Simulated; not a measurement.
Functionals compared on O on the 1x1 (111) surface of fcc Rh, one in a 2x2 cell, started at the site 'hollow Rh-Rh-Rh over Rh at depth 2.2 Å', in the program (plane waves, PAW). The structure was relaxed with PBE; the other rows are single points on it, each with its references at the same level. Cutoff 420 eV (500 eV for r2SCAN).

Set-up: 17 atoms, 6.5 Å thick at the start under the adsorbate (thin: gaps and levels are the slab's own); mesh 6x6x1; 0.1 eV smearing; dipole correction on; 8 atoms held, the rest relaxed; held to the start's symmetry, so lower structures may exist; no spin, no spin-orbit, no U, no dispersion correction. At the end it is bonded to 3 Rh. In PBE this state lies 0.06 eV over the lowest of the starts that converged ('bridge Rh-Rh (span 2.7 Å)'). These notes are the PBE run's. Adsorption energies are against ½ O2(g). A negative adsorption energy means that the adsorbate is more stable on the surface than in its reference.

```json
[
 {"functional": "PBE", "adsorption energy (eV)": "-1.93", "work function of the top face (eV)": "5.56", "change of the work function (eV)": "0.42", "rough cost of the single point": "–"},
 {"functional": "RPBE", "adsorption energy (eV)": "-1.65", "work function of the top face (eV)": "5.40", "change of the work function (eV)": "0.43", "rough cost of the single point": "very roughly 80 core-seconds"},
 {"functional": "r2SCAN", "adsorption energy (eV)": "…", "work function of the top face (eV)": "…", "change of the work function (eV)": "…", "rough cost of the single point": "around 2.4 core-minutes (rough)"}
]
```

Problem. Some entries are withheld; supply them.

Solution. 
- r2SCAN, adsorption energy (eV): -2.10
- r2SCAN, work function of the top face (eV): 5.66
- r2SCAN, change of the work function (eV): 0.52

The program is a code for electronic structure.
